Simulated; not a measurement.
Starting geometry of a relaxation of a model of amorphous Al42O63 on silicon (001), as a machine-learned potential (CHGNet) left it. It is a model cell: composition and starting density were chosen by hand.

```yaml
crystal:
  lattice:
    - [10.94000, 0.00000, 0.00000]
    - [0.00000, 10.94000, 0.00000]
    - [0.00000, 0.00000, 21.92861]
  atoms:
    - { symbol: Si, position: [0.17489, 0.41790, 0.02575] }
    - { symbol: Si, position: [0.41362, 0.14818, 0.03558] }
    - { symbol: Si, position: [0.12195, 0.88834, 0.02153] }
    - { symbol: Si, position: [0.44050, 0.68267, 0.02078] }
    - { symbol: Si, position: [0.59157, 0.37685, 0.00106] }
    - { symbol: Si, position: [0.84901, 0.09464, 0.01161] }
    - { symbol: Si, position: [0.59321, 0.83814, 0.02864] }
    - { symbol: Si, position: [0.91282, 0.66302, 0.00682] }
    - { symbol: Si, position: [0.99372, 0.00826, 0.08066] }
    - { symbol: Si, position: [0.25735, 0.25703, 0.08210] }
    - { symbol: Si, position: [0.00494, 0.51244, 0.06857] }
    - { symbol: Si, position: [0.26298, 0.76077, 0.07348] }
    - { symbol: Si, position: [0.50294, 0.99025, 0.08844] }
    - { symbol: Si, position: [0.76843, 0.21518, 0.09056] }
    - { symbol: Si, position: [0.50587, 0.50846, 0.07362] }
    - { symbol: Si, position: [0.76353, 0.75021, 0.07441] }
    - { symbol: Si, position: [0.12368, 0.13217, 0.14130] }
    - { symbol: Si, position: [0.38203, 0.38473, 0.14057] }
    - { symbol: Si, position: [0.13039, 0.63035, 0.13485] }
    - { symbol: Si, position: [0.36793, 0.87593, 0.14683] }
    - { symbol: Si, position: [0.62544, 0.11512, 0.14984] }
    - { symbol: Si, position: [0.88043, 0.37553, 0.13575] }
    - { symbol: Si, position: [0.63678, 0.62287, 0.13814] }
    - { symbol: Si, position: [0.87602, 0.87699, 0.14189] }
    - { symbol: Si, position: [0.99832, 0.25523, 0.20257] }
    - { symbol: Si, position: [0.24463, 0.00693, 0.20560] }
    - { symbol: Si, position: [0.00450, 0.75176, 0.20074] }
    - { symbol: Si, position: [0.25083, 0.50657, 0.20038] }
    - { symbol: Si, position: [0.49944, 0.25156, 0.20494] }
    - { symbol: Si, position: [0.75251, 0.99445, 0.20891] }
    - { symbol: Si, position: [0.50265, 0.74897, 0.20326] }
    - { symbol: Si, position: [0.75569, 0.49587, 0.20045] }
    - { symbol: Si, position: [0.12384, 0.38187, 0.26212] }
    - { symbol: Si, position: [0.37079, 0.12978, 0.26767] }
    - { symbol: Si, position: [0.11886, 0.88127, 0.26594] }
    - { symbol: Si, position: [0.37410, 0.62846, 0.26412] }
    - { symbol: Si, position: [0.62696, 0.37468, 0.26464] }
    - { symbol: Si, position: [0.87335, 0.12848, 0.26788] }
    - { symbol: Si, position: [0.62180, 0.87336, 0.26775] }
    - { symbol: Si, position: [0.87901, 0.62471, 0.26135] }
    - { symbol: Si, position: [0.99539, 0.00481, 0.33096] }
    - { symbol: Si, position: [0.24269, 0.25897, 0.32671] }
    - { symbol: Si, position: [0.99723, 0.49966, 0.32558] }
    - { symbol: Si, position: [0.24216, 0.75304, 0.32596] }
    - { symbol: Si, position: [0.49478, 0.00192, 0.32964] }
    - { symbol: Si, position: [0.74514, 0.25032, 0.33014] }
    - { symbol: Si, position: [0.50086, 0.50139, 0.32427] }
    - { symbol: Si, position: [0.75674, 0.74902, 0.32456] }
    - { symbol: Si, position: [0.11282, 0.14280, 0.39112] }
    - { symbol: Si, position: [0.36558, 0.38929, 0.38588] }
    - { symbol: Si, position: [0.11596, 0.62835, 0.38871] }
    - { symbol: Si, position: [0.35934, 0.86644, 0.39580] }
    - { symbol: Si, position: [0.61483, 0.13048, 0.39411] }
    - { symbol: Si, position: [0.87260, 0.37675, 0.38995] }
    - { symbol: Si, position: [0.63881, 0.61361, 0.38281] }
    - { symbol: Si, position: [0.87046, 0.87605, 0.39225] }
    - { symbol: Si, position: [0.00241, 0.27469, 0.45669] }
    - { symbol: Si, position: [0.24963, 0.01874, 0.44333] }
    - { symbol: Si, position: [0.97379, 0.73052, 0.45352] }
    - { symbol: Si, position: [0.25878, 0.52928, 0.44910] }
    - { symbol: Si, position: [0.45644, 0.24657, 0.44917] }
    - { symbol: Si, position: [0.71832, 0.97765, 0.45009] }
    - { symbol: Si, position: [0.36316, 0.71048, 0.47238] }
    - { symbol: Si, position: [0.76882, 0.51458, 0.45533] }
    - { symbol: Al, position: [0.80756, 0.63983, 0.86184] }
    - { symbol: Al, position: [0.01582, 0.20930, 0.71030] }
    - { symbol: Al, position: [0.57504, 0.80582, 0.43089] }
    - { symbol: Al, position: [0.34889, 0.86587, 0.80820] }
    - { symbol: Al, position: [0.32621, 0.17640, 0.68654] }
    - { symbol: Al, position: [0.40618, 0.37922, 0.78417] }
    - { symbol: Al, position: [0.18323, 0.92200, 0.88299] }
    - { symbol: Al, position: [0.65913, 0.96509, 0.55712] }
    - { symbol: Al, position: [0.50762, 0.42504, 0.66725] }
    - { symbol: Al, position: [0.16255, 0.71910, 0.71652] }
    - { symbol: Al, position: [0.86944, 0.15757, 0.59144] }
    - { symbol: Al, position: [0.26352, 0.62966, 0.84238] }
    - { symbol: Al, position: [0.71274, 0.40484, 0.59241] }
    - { symbol: Al, position: [0.48540, 0.99673, 0.89295] }
    - { symbol: Al, position: [0.25392, 0.13274, 0.95962] }
    - { symbol: Al, position: [0.65683, 0.56168, 0.77723] }
    - { symbol: Al, position: [0.38760, 0.47531, 0.92700] }
    - { symbol: Al, position: [0.86463, 0.66694, 0.72414] }
    - { symbol: Al, position: [0.48134, 0.80801, 0.56959] }
    - { symbol: Al, position: [0.88206, 0.36249, 0.83560] }
    - { symbol: Al, position: [0.62496, 0.15195, 0.66506] }
    - { symbol: Al, position: [0.08820, 0.45797, 0.51724] }
    - { symbol: Al, position: [0.96489, 0.44507, 0.64155] }
    - { symbol: Al, position: [0.06856, 0.70630, 0.91015] }
    - { symbol: Al, position: [0.87457, 0.31268, 0.98916] }
    - { symbol: Al, position: [0.35501, 0.06787, 0.54966] }
    - { symbol: Al, position: [0.13750, 0.42928, 0.76581] }
    - { symbol: Al, position: [0.62659, 0.68566, 0.64622] }
    - { symbol: Al, position: [0.32931, 0.34102, 0.56815] }
    - { symbol: Al, position: [0.49703, 0.10093, 0.76808] }
    - { symbol: Al, position: [0.53015, 0.73178, 0.88839] }
    - { symbol: Al, position: [0.05682, 0.71416, 0.60002] }
    - { symbol: Al, position: [0.09630, 0.37612, 0.90655] }
    - { symbol: Al, position: [0.78659, 0.14157, 0.79838] }
    - { symbol: Al, position: [0.92527, 0.89177, 0.81643] }
    - { symbol: Al, position: [0.05848, 0.95196, 0.54081] }
    - { symbol: Al, position: [0.25338, 0.17552, 0.83668] }
    - { symbol: Al, position: [0.33697, 0.62675, 0.60719] }
    - { symbol: Al, position: [0.16941, 0.00659, 0.75220] }
    - { symbol: Al, position: [0.95750, 0.93402, 0.67203] }
    - { symbol: Al, position: [0.72603, 0.99228, 0.92437] }
    - { symbol: Al, position: [0.59440, 0.26105, 0.87943] }
    - { symbol: O, position: [0.24346, 0.85656, 0.73882] }
    - { symbol: O, position: [0.03927, 0.42338, 0.82867] }
    - { symbol: O, position: [0.93618, 0.34288, 0.91492] }
    - { symbol: O, position: [0.91836, 0.22973, 0.77607] }
    - { symbol: O, position: [0.17398, 0.36645, 0.56752] }
    - { symbol: O, position: [0.90498, 0.64093, 0.92537] }
    - { symbol: O, position: [0.73422, 0.39309, 0.98318] }
    - { symbol: O, position: [0.86756, 0.62848, 0.47714] }
    - { symbol: O, position: [0.60513, 0.87503, 0.90039] }
    - { symbol: O, position: [0.24566, 0.31919, 0.79248] }
    - { symbol: O, position: [0.32510, 0.18501, 0.60412] }
    - { symbol: O, position: [0.16726, 0.98104, 0.96138] }
    - { symbol: O, position: [0.53618, 0.47347, 0.74817] }
    - { symbol: O, position: [0.35458, 0.10002, 0.89314] }
    - { symbol: O, position: [0.85967, 0.32732, 0.61061] }
    - { symbol: O, position: [0.62943, 0.52593, 0.63113] }
    - { symbol: O, position: [0.07011, 0.89164, 0.61764] }
    - { symbol: O, position: [0.79834, 0.50220, 0.81345] }
    - { symbol: O, position: [0.15797, 0.13181, 0.69809] }
    - { symbol: O, position: [0.53225, 0.38664, 0.92496] }
    - { symbol: O, position: [0.46364, 0.71119, 0.63900] }
    - { symbol: O, position: [0.64316, 0.64911, 0.84608] }
    - { symbol: O, position: [0.74152, 0.27016, 0.84469] }
    - { symbol: O, position: [0.69544, 0.67953, 0.72083] }
    - { symbol: O, position: [0.40860, 0.72010, 0.82556] }
    - { symbol: O, position: [0.19085, 0.58651, 0.76254] }
    - { symbol: O, position: [0.20020, 0.67270, 0.64226] }
    - { symbol: O, position: [0.87333, 0.52270, 0.69272] }
    - { symbol: O, position: [0.81487, 0.00304, 0.83946] }
    - { symbol: O, position: [0.36463, 0.11846, 0.47047] }
    - { symbol: O, position: [0.53376, 0.23940, 0.01175] }
    - { symbol: O, position: [0.71447, 0.08877, 0.60558] }
    - { symbol: O, position: [0.60683, 0.10750, 0.90478] }
    - { symbol: O, position: [0.01700, 0.55055, 0.58503] }
    - { symbol: O, position: [0.02610, 0.77315, 0.99048] }
    - { symbol: O, position: [0.00530, 0.95131, 0.75046] }
    - { symbol: O, position: [0.48150, 0.97154, 0.56347] }
    - { symbol: O, position: [0.49218, 0.24829, 0.81465] }
    - { symbol: O, position: [0.00079, 0.73586, 0.69256] }
    - { symbol: O, position: [0.22809, 0.44854, 0.95227] }
    - { symbol: O, position: [0.96312, 0.07971, 0.54119] }
    - { symbol: O, position: [0.39133, 0.32626, 0.70416] }
    - { symbol: O, position: [0.38778, 0.47280, 0.61249] }
    - { symbol: O, position: [0.51577, 0.72429, 0.49748] }
    - { symbol: O, position: [0.86878, 0.73908, 0.79964] }
    - { symbol: O, position: [0.71804, 0.44429, 0.51700] }
    - { symbol: O, position: [0.48643, 0.96024, 0.80839] }
    - { symbol: O, position: [0.17567, 0.23309, 0.90522] }
    - { symbol: O, position: [0.32593, 0.10419, 0.76618] }
    - { symbol: O, position: [0.61407, 0.30593, 0.64105] }
    - { symbol: O, position: [0.06491, 0.36631, 0.69750] }
    - { symbol: O, position: [0.21602, 0.99180, 0.52055] }
    - { symbol: O, position: [0.03704, 0.78391, 0.52175] }
    - { symbol: O, position: [0.14293, 0.05030, 0.82993] }
    - { symbol: O, position: [0.47795, 0.09773, 0.68567] }
    - { symbol: O, position: [0.64915, 0.81655, 0.59789] }
    - { symbol: O, position: [0.44614, 0.63324, 0.94252] }
    - { symbol: O, position: [0.66863, 0.12458, 0.74374] }
    - { symbol: O, position: [0.02964, 0.85429, 0.87394] }
    - { symbol: O, position: [0.92878, 0.10765, 0.66455] }
    - { symbol: O, position: [0.45141, 0.30814, 0.51817] }
    - { symbol: O, position: [0.36444, 0.48796, 0.84501] }
    - { symbol: O, position: [0.32498, 0.74234, 0.54690] }
```

Method: PBE, scalar-relativistic without spin-orbit coupling (plane waves to 420 eV, PAW). Sampling: the zone centre alone; Fermi-Dirac width 0.05 eV; no spin polarisation. The cell may change along c alone.

Cut-offs for bonds: Si-Si 2.60 Å, Si-Al 2.55 Å, Si-O 2.12 Å, Al-Al 2.66 Å, Al-O 2.24 Å, O-O 1.58 Å. Two cations that share two anions don't count as bonded, nor two that share one unless they lie closer than Si-Si 2.38 Å, Si-Al 2.48 Å, Al-Al 2.59 Å.

Question: What does the relaxation do?

Answer: The energy falls by 34 meV/atom in 30 steps, and the largest force component goes from 1.69 to 0.019 eV/Å. The run converged. The volume changes by -1.2 %, to 2593.9 Å³ (the energy change holds a step of up to some meV/atom where a fresh plane-wave basis is taken at the new cell). Stress components of up to 1.9 GPa stay. Mean coordination at one set of cut-offs (metal atoms count anions alone where O, N, F or Cl are present; crystal and film together): Si 3.91 to 3.92, Al 3.86 to 3.83, O 2.89 to 2.87. A later run seeded with moments lost them.

Question: Which 6 atoms move most, and how (Å, apart from the cell's own change and a common shift)?

Answer: 
```csv
atom,dx,dy,dz
O115,-1.36,-0.19,0.43
O146,-0.88,0.45,-0.17
O134,-0.38,0.16,-0.66
Si1,0.54,0.35,-0.24
Si14,0.46,-0.31,0.33
O145,0.15,-0.63,0.01
```
